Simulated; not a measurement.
A periodic model of amorphous Si36O74 on silicon (001): Atoms 1 to 81 are the crystal's; the lateral cell is the crystal's, and c was relaxed.

```yaml
crystal:
  lattice:
    - [11.60362, 0.00000, 0.00000]
    - [0.00000, 11.60362, 0.00000]
    - [0.00000, 0.00000, 25.06199]
  atoms:
    - { symbol: Si, position: [0.18298, 0.09267, 0.02458] }
    - { symbol: Si, position: [0.17769, 0.30221, 0.02520] }
    - { symbol: Si, position: [0.15452, 0.66334, 0.00586] }
    - { symbol: Si, position: [0.47507, 0.98747, 0.99491] }
    - { symbol: Si, position: [0.52996, 0.36012, 0.00621] }
    - { symbol: Si, position: [0.54160, 0.62840, 0.02099] }
    - { symbol: Si, position: [0.81301, 0.95625, 0.99061] }
    - { symbol: Si, position: [0.84869, 0.27516, 0.00695] }
    - { symbol: Si, position: [0.83297, 0.69050, 0.01364] }
    - { symbol: Si, position: [0.01822, 0.01034, 0.06123] }
    - { symbol: Si, position: [0.99951, 0.33728, 0.06583] }
    - { symbol: Si, position: [0.00032, 0.67362, 0.06544] }
    - { symbol: Si, position: [0.34002, 0.00867, 0.06494] }
    - { symbol: Si, position: [0.35793, 0.33608, 0.06275] }
    - { symbol: Si, position: [0.31452, 0.67814, 0.06328] }
    - { symbol: Si, position: [0.69109, 0.98645, 0.06575] }
    - { symbol: Si, position: [0.68957, 0.32648, 0.06210] }
    - { symbol: Si, position: [0.68976, 0.66668, 0.07739] }
    - { symbol: Si, position: [0.99837, 0.16975, 0.11949] }
    - { symbol: Si, position: [0.00039, 0.50550, 0.11840] }
    - { symbol: Si, position: [0.00939, 0.84228, 0.11762] }
    - { symbol: Si, position: [0.35142, 0.17178, 0.11972] }
    - { symbol: Si, position: [0.33939, 0.50530, 0.11490] }
    - { symbol: Si, position: [0.33302, 0.84118, 0.11896] }
    - { symbol: Si, position: [0.67120, 0.16023, 0.11614] }
    - { symbol: Si, position: [0.67005, 0.48748, 0.12030] }
    - { symbol: Si, position: [0.67753, 0.83451, 0.12808] }
    - { symbol: Si, position: [0.17358, 0.16537, 0.17030] }
    - { symbol: Si, position: [0.17194, 0.50229, 0.16934] }
    - { symbol: Si, position: [0.17132, 0.83701, 0.17483] }
    - { symbol: Si, position: [0.50963, 0.16256, 0.17493] }
    - { symbol: Si, position: [0.50119, 0.50101, 0.17280] }
    - { symbol: Si, position: [0.50018, 0.83256, 0.17490] }
    - { symbol: Si, position: [0.83440, 0.16208, 0.17339] }
    - { symbol: Si, position: [0.83508, 0.49789, 0.17372] }
    - { symbol: Si, position: [0.84759, 0.83046, 0.17664] }
    - { symbol: Si, position: [0.16978, 0.00206, 0.22897] }
    - { symbol: Si, position: [0.16890, 0.33439, 0.22290] }
    - { symbol: Si, position: [0.17774, 0.66469, 0.22533] }
    - { symbol: Si, position: [0.49949, 0.99778, 0.23006] }
    - { symbol: Si, position: [0.50159, 0.33132, 0.22591] }
    - { symbol: Si, position: [0.50037, 0.66423, 0.22893] }
    - { symbol: Si, position: [0.83617, 0.99722, 0.22903] }
    - { symbol: Si, position: [0.83435, 0.32993, 0.22584] }
    - { symbol: Si, position: [0.83644, 0.66189, 0.22841] }
    - { symbol: Si, position: [0.00188, 0.99315, 0.28282] }
    - { symbol: Si, position: [0.00298, 0.32997, 0.27762] }
    - { symbol: Si, position: [0.00935, 0.65223, 0.27562] }
    - { symbol: Si, position: [0.33316, 0.99385, 0.28564] }
    - { symbol: Si, position: [0.33337, 0.33153, 0.27836] }
    - { symbol: Si, position: [0.33576, 0.66029, 0.28569] }
    - { symbol: Si, position: [0.66757, 0.99864, 0.28218] }
    - { symbol: Si, position: [0.66703, 0.33160, 0.27915] }
    - { symbol: Si, position: [0.66649, 0.66785, 0.28254] }
    - { symbol: Si, position: [0.99904, 0.16597, 0.33241] }
    - { symbol: Si, position: [0.00917, 0.49424, 0.33327] }
    - { symbol: Si, position: [0.00153, 0.81237, 0.33012] }
    - { symbol: Si, position: [0.32833, 0.16769, 0.33430] }
    - { symbol: Si, position: [0.33652, 0.48803, 0.33881] }
    - { symbol: Si, position: [0.33285, 0.82509, 0.34225] }
    - { symbol: Si, position: [0.66817, 0.16604, 0.33654] }
    - { symbol: Si, position: [0.66301, 0.49447, 0.33293] }
    - { symbol: Si, position: [0.66028, 0.83588, 0.33673] }
    - { symbol: Si, position: [0.16238, 0.15792, 0.39141] }
    - { symbol: Si, position: [0.16887, 0.46475, 0.39345] }
    - { symbol: Si, position: [0.15629, 0.81490, 0.39105] }
    - { symbol: Si, position: [0.49672, 0.21764, 0.37901] }
    - { symbol: Si, position: [0.50567, 0.48931, 0.39362] }
    - { symbol: Si, position: [0.49973, 0.83246, 0.39777] }
    - { symbol: Si, position: [0.83646, 0.17005, 0.39092] }
    - { symbol: Si, position: [0.83475, 0.49737, 0.38095] }
    - { symbol: Si, position: [0.83422, 0.81681, 0.38303] }
    - { symbol: Si, position: [0.09225, 0.98237, 0.42766] }
    - { symbol: Si, position: [0.08658, 0.30887, 0.44405] }
    - { symbol: Si, position: [0.18742, 0.69035, 0.46678] }
    - { symbol: Si, position: [0.44825, 0.96578, 0.47278] }
    - { symbol: Si, position: [0.46178, 0.32926, 0.45451] }
    - { symbol: Si, position: [0.56351, 0.65974, 0.44435] }
    - { symbol: Si, position: [0.88297, 0.98625, 0.42646] }
    - { symbol: Si, position: [0.87927, 0.34494, 0.43883] }
    - { symbol: Si, position: [0.77980, 0.65376, 0.43603] }
    - { symbol: Si, position: [0.10294, 0.56752, 0.56868] }
    - { symbol: Si, position: [0.85893, 0.51073, 0.53116] }
    - { symbol: Si, position: [0.17135, 0.07332, 0.90028] }
    - { symbol: Si, position: [0.30544, 0.43170, 0.62972] }
    - { symbol: Si, position: [0.72603, 0.62440, 0.62800] }
    - { symbol: Si, position: [0.15894, 0.33469, 0.69127] }
    - { symbol: Si, position: [0.86983, 0.48844, 0.93064] }
    - { symbol: Si, position: [0.47813, 0.54653, 0.66645] }
    - { symbol: Si, position: [0.57543, 0.17288, 0.72825] }
    - { symbol: Si, position: [0.24664, 0.05092, 0.47617] }
    - { symbol: Si, position: [0.55272, 0.75688, 0.82667] }
    - { symbol: Si, position: [0.74233, 0.57463, 0.82567] }
    - { symbol: Si, position: [0.42329, 0.18681, 0.62292] }
    - { symbol: Si, position: [0.59300, 0.16831, 0.52443] }
    - { symbol: Si, position: [0.83724, 0.87110, 0.62986] }
    - { symbol: Si, position: [0.79780, 0.05767, 0.71591] }
    - { symbol: Si, position: [0.31963, 0.82051, 0.64242] }
    - { symbol: Si, position: [0.14440, 0.50076, 0.94670] }
    - { symbol: Si, position: [0.02521, 0.20053, 0.66945] }
    - { symbol: Si, position: [0.88898, 0.60234, 0.73123] }
    - { symbol: Si, position: [0.41395, 0.74933, 0.53039] }
    - { symbol: Si, position: [0.54763, 0.18790, 0.91525] }
    - { symbol: Si, position: [0.17006, 0.81318, 0.90379] }
    - { symbol: Si, position: [0.67782, 0.99398, 0.79547] }
    - { symbol: Si, position: [0.73214, 0.08924, 0.88029] }
    - { symbol: Si, position: [0.56616, 0.42320, 0.76293] }
    - { symbol: Si, position: [0.03401, 0.42480, 0.78344] }
    - { symbol: Si, position: [0.16892, 0.06083, 0.75991] }
    - { symbol: Si, position: [0.98466, 0.18603, 0.84050] }
    - { symbol: Si, position: [0.07689, 0.16689, 0.54374] }
    - { symbol: Si, position: [0.05466, 0.73443, 0.66095] }
    - { symbol: Si, position: [0.83149, 0.05084, 0.53337] }
    - { symbol: Si, position: [0.17939, 0.60743, 0.84211] }
    - { symbol: Si, position: [0.42837, 0.86030, 0.88523] }
    - { symbol: Si, position: [0.33746, 0.10048, 0.84857] }
    - { symbol: Si, position: [0.41870, 0.62510, 0.77893] }
    - { symbol: O, position: [0.63378, 0.85708, 0.79697] }
    - { symbol: O, position: [0.47213, 0.18528, 0.68455] }
    - { symbol: O, position: [0.99479, 0.49098, 0.54691] }
    - { symbol: O, position: [0.19469, 0.08874, 0.53668] }
    - { symbol: O, position: [0.57050, 0.29407, 0.49707] }
    - { symbol: O, position: [0.37134, 0.31572, 0.60613] }
    - { symbol: O, position: [0.84512, 0.62764, 0.49440] }
    - { symbol: O, position: [0.83543, 0.36184, 0.95224] }
    - { symbol: O, position: [0.10349, 0.28550, 0.51030] }
    - { symbol: O, position: [0.07376, 0.53638, 0.81627] }
    - { symbol: O, position: [0.58405, 0.61052, 0.63259] }
    - { symbol: O, position: [0.81103, 0.81404, 0.98275] }
    - { symbol: O, position: [0.21561, 0.06656, 0.96151] }
    - { symbol: O, position: [0.82974, 0.97417, 0.58658] }
    - { symbol: O, position: [0.69957, 0.15491, 0.69702] }
    - { symbol: O, position: [0.42435, 0.70146, 0.01891] }
    - { symbol: O, position: [0.79160, 0.59635, 0.68422] }
    - { symbol: O, position: [0.54731, 0.31671, 0.94342] }
    - { symbol: O, position: [0.04662, 0.10953, 0.79404] }
    - { symbol: O, position: [0.81692, 0.58799, 0.96968] }
    - { symbol: O, position: [0.00921, 0.50130, 0.92816] }
    - { symbol: O, position: [0.97291, 0.83406, 0.63475] }
    - { symbol: O, position: [0.82663, 0.39158, 0.49832] }
    - { symbol: O, position: [0.22475, 0.53437, 0.89445] }
    - { symbol: O, position: [0.51079, 0.11110, 0.96851] }
    - { symbol: O, position: [0.54962, 0.44558, 0.69873] }
    - { symbol: O, position: [0.15198, 0.38779, 0.75123] }
    - { symbol: O, position: [0.98490, 0.32178, 0.82086] }
    - { symbol: O, position: [0.94647, 0.99028, 0.00398] }
    - { symbol: O, position: [0.57815, 0.93586, 0.03162] }
    - { symbol: O, position: [0.54300, 0.06918, 0.48345] }
    - { symbol: O, position: [0.99470, 0.69207, 0.71692] }
    - { symbol: O, position: [0.68385, 0.47538, 0.78810] }
    - { symbol: O, position: [0.92028, 0.12434, 0.69497] }
    - { symbol: O, position: [0.35816, 0.73007, 0.59011] }
    - { symbol: O, position: [0.79293, 0.93179, 0.68506] }
    - { symbol: O, position: [0.56468, 0.06250, 0.76859] }
    - { symbol: O, position: [0.84924, 0.15533, 0.85608] }
    - { symbol: O, position: [0.42286, 0.63664, 0.71197] }
    - { symbol: O, position: [0.75658, 0.76012, 0.61380] }
    - { symbol: O, position: [0.30829, 0.79147, 0.89580] }
    - { symbol: O, position: [0.11286, 0.72433, 0.86124] }
    - { symbol: O, position: [0.64538, 0.66127, 0.85140] }
    - { symbol: O, position: [0.15645, 0.17902, 0.70132] }
    - { symbol: O, position: [0.51975, 0.66522, 0.50937] }
    - { symbol: O, position: [0.82846, 0.64750, 0.78634] }
    - { symbol: O, position: [0.18238, 0.37131, 0.96595] }
    - { symbol: O, position: [0.52997, 0.15870, 0.58229] }
    - { symbol: O, position: [0.05002, 0.17532, 0.60687] }
    - { symbol: O, position: [0.45912, 0.49046, 0.79248] }
    - { symbol: O, position: [0.12435, 0.67228, 0.52558] }
    - { symbol: O, position: [0.57198, 0.28426, 0.76849] }
    - { symbol: O, position: [0.76904, 0.00871, 0.93269] }
    - { symbol: O, position: [0.81392, 0.96240, 0.48373] }
    - { symbol: O, position: [0.81420, 0.51016, 0.87204] }
    - { symbol: O, position: [0.40104, 0.97214, 0.84761] }
    - { symbol: O, position: [0.47113, 0.89647, 0.94498] }
    - { symbol: O, position: [0.21999, 0.49138, 0.58347] }
    - { symbol: O, position: [0.95568, 0.11283, 0.52123] }
    - { symbol: O, position: [0.28507, 0.63405, 0.80043] }
    - { symbol: O, position: [0.52672, 0.50406, 0.99457] }
    - { symbol: O, position: [0.28360, 0.13360, 0.79018] }
    - { symbol: O, position: [0.12414, 0.94089, 0.88800] }
    - { symbol: O, position: [0.06391, 0.16573, 0.89427] }
    - { symbol: O, position: [0.44051, 0.18679, 0.87137] }
    - { symbol: O, position: [0.77559, 0.53375, 0.58302] }
    - { symbol: O, position: [0.18855, 0.77891, 0.66274] }
    - { symbol: O, position: [0.18732, 0.56214, 0.44090] }
    - { symbol: O, position: [0.73048, 0.14800, 0.53410] }
    - { symbol: O, position: [0.05421, 0.61907, 0.62434] }
    - { symbol: O, position: [0.13969, 0.77878, 0.96570] }
    - { symbol: O, position: [0.45702, 0.88409, 0.52719] }
    - { symbol: O, position: [0.93715, 0.47024, 0.74060] }
    - { symbol: O, position: [0.31634, 0.73514, 0.48345] }
```

The numbers are results of PBE, scalar-relativistic without spin-orbit coupling (plane waves to 420 eV, PAW), not measurements.

The film was packed at random, melted and quenched on the CHGNet potential while the crystal's atoms were held, annealed with the faces free, and all was then relaxed with DFT. O atoms were pushed apart under 1.9 Å during the dynamics, to hinder bonds among them. The hot cell started wider than the set density and was brought back towards it in steps. It is the lowest in DFT energy of 8 quenches. It is a model cell: composition and starting density were chosen by hand. No dispersion term was used.

Cut-offs for bonds: Si-Si 2.60 Å, Si-O 2.08 Å, O-O 1.58 Å. Two cations that share two anions don't count as bonded, nor two that share one unless they lie closer than Si-Si 2.38 Å.

Problem. Which bonds join crystal and film, and how many per nm² of interface (two interfaces a cell)?

Solution. Si-O: 31 (11.5 per nm²), Si-Si: 3 (1.1 per nm²).

Problem. Give the coordination and bond lengths of the film's atoms.

Solution. 
```
Quantity                                                                                                                    Value
---------------------------------  ----------------------------------------------------------------------------------------------
Mean coordination of Si by anions  3.28 (1 with 1, 6 with 2, 11 with 3, 18 with 4); 21 close contacts or bonds to cations besides
Mean coordination of O                                                                                 2.01 (73 with 2, 1 with 3)
Mean Si-O bond                                                                                           1.651 Å (spread 0.045 Å)
Mean Si-Si bond                                                                                          2.461 Å (spread 0.107 Å)
Bond angle at Si                                                                                         mean 109.1°, spread 9.3°
Bond angle at O                                                                                         mean 139.9°, spread 14.8°
```

Problem. How many Si atoms have 0, 1, 2, 3 and 4 or more oxygen neighbours?

Solution. 0: 60, 1: 15, 2: 10, 3: 14, 4: 18.
